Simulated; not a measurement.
SiF₄ (I-43m, No. 217, 5 atoms in the cell; start mp-1818) was calculated with r²SCAN+rVV10 (PAW).

Run with plane-wave cutoff 560 eV, 10×10×10 k mesh, Fermi–Dirac smearing 0.01 eV, scalar-relativistic PAW data made under PBE.

Cell (relaxed at this level):

F4Si has the cubic space group I-43m (No. 217), Pearson symbol cI10. Cell: a = 5.240 Å, b = 5.240 Å, c = 5.240 Å, α = 90.00°, β = 90.00°, γ = 90.00°. Si on 2a is coordinated by 4 F at 1.562 Å (tetrahedral). F on 8c is surrounded by 1 Si at 1.562 Å. (Neighbours: up to the widest gap in distance over summed covalent radii, below 1.35, at either atom.)
(The calculation used a cell of 5 atoms; values per cell refer to that cell.)

Predict the band gap and smallest direct gap on the k points sampled.


band gap: 8.80 eV (indirect)
smallest direct gap on the k points sampled: 9.61 eV

It cost about 24 core-seconds (a rough figure) of CPU time.

A start named mp-… is a Materials Project structure, which need not be a measured phase.

The program is an electronic-structure code.
